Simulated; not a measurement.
Unnamed-code run on InSb (R3m, 2 atoms in the cell): self-consistent single point.

Computed with LDA (PW92), default PAW files made with PBE (plane waves; the unnamed code).

```
CELL_PARAMETERS angstrom
      0.00000     3.23028     3.23028
      3.23028     0.00000     3.23028
      3.23028     3.23028     0.00000
ATOMIC_POSITIONS crystal
  In 0.00447 0.00447 0.00447
  Sb 0.25000 0.25000 0.25000
```

Reference input (self-consistent single point, DFT, LDA (PW92), plane waves, default PAW files made with PBE): basis.ecutwfc = 420 eV; kpoints.mp_grid.grid = 7 7 7; hamiltonian.xc = lda; hamiltonian.pseudopotentials = {kind: paw} (the program's default PAW files); scf.occupations.method = fermi_dirac; scf.occupations.width = 0.01 eV. This run's input differs from it in these lines:

Unnamed-code input:
```diff
@@ -11,3 +11,3 @@
 kpoints:
-  mp_grid: { grid: [7, 7, 7] }
+  mp_grid: { grid: [21, 21, 21] }
 hamiltonian:
@@ -16,3 +16,3 @@
 scf:
-  occupations: { method: fermi_dirac, width: 0.01 }
+  occupations: { method: fermi_dirac, width: 0.05 }
 output:
```

Output (repeated stretches shortened):

```
SCF iter   1: F=—  HF=-11793.158554 eV  |F-HF|=—  |Δ(HF+E_count)|=         —  Δρ=6.98e-3  dr2=2.14e-2  ethr=1.77e-3  ⟨swp⟩=6.1  Hψ=87974  notcnv=0
all-band conjugate gradients solve this SCF's bands
preconditioner: auto → none
SCF iter   2: F=—  HF=-11793.150186 eV  |F-HF|=—  |Δ(HF+E_count)|=   8.37e-3  Δρ=2.27e-3  dr2=1.41e-3  ethr=7.64e-5  ⟨swp⟩=2.9  Hψ=38475  notcnv=0
   [... lines left out ...]
SCF iter   5: F=—  HF=-11793.150179 eV  |F-HF|=—  |Δ(HF+E_count)|=   8.10e-6  Δρ=1.44e-5  dr2=1.52e-7  ethr=8.28e-8  ⟨swp⟩=2.0  Hψ=24056  notcnv=0
SCF iter   6: F=-11793.150179 eV  HF=-11793.150179 eV  |F-HF|=5.84e-10  |Δ(HF+E_count)|=   6.97e-9  Δρ=2.17e-6  dr2=3.11e-9  ethr=3.57e-10  ⟨swp⟩=5.6  Hψ=69710  notcnv=0
the last iteration of the SCF fills more bands at one k-point than at another …
SCF 1 converged in 6 iterations: F = -11793.150179 eV  dr2 = 3.11e-9
Free energy (F): -11793.150179 eV
Internal energy: -11793.150085 eV  (E = F + TS)
E sigma→0 (E₀):  -11793.150132 eV
Entropy (-TS):   -0.000094 eV (-0.047 meV/atom)
Fermi energy:    7.350296 eV
--- Forces (eV/Å), atoms counted from 1 ---
  atom   1  In    -0.21335584    -0.21335584    -0.21335584
  atom   2  Sb     0.21335444     0.21335444     0.21335444
--- Stress (GPa, compression-positive) ---
       -0.190020       0.548723       0.548723
        0.548723      -0.190020       0.548723
        0.548723       0.548723      -0.190020
  P = ⅓ Tr σ = -0.1900 GPa (-1.900 kbar)
  The stress holds the Pulay correction. Without it, at fixed plane waves, as pw.x and ABINIT print it: P = -0.2161 GPa
```

The run converged in 6 iterations. Against the reference run the free energy drops by 5.7 meV/atom, the pressure hardly changes (-0.16 to -0.19 GPa) and the largest force moves little (0.365 to 0.370 eV/Å).

The starting cell has typed, rounded lattice constants, without a prior relaxation at this level. Its lattice was rescaled by up to half a per cent. One atom was moved a little off its site on purpose. The unnamed code's pressure includes its estimate of the finite-basis (Pulay) stress. The run gives no clean gap (levels at the Fermi energy touch, overlap or are partly filled at this smearing), which alone does not show that the compound is a metal.

Cost on one core of a shared machine: roughly 90 s.
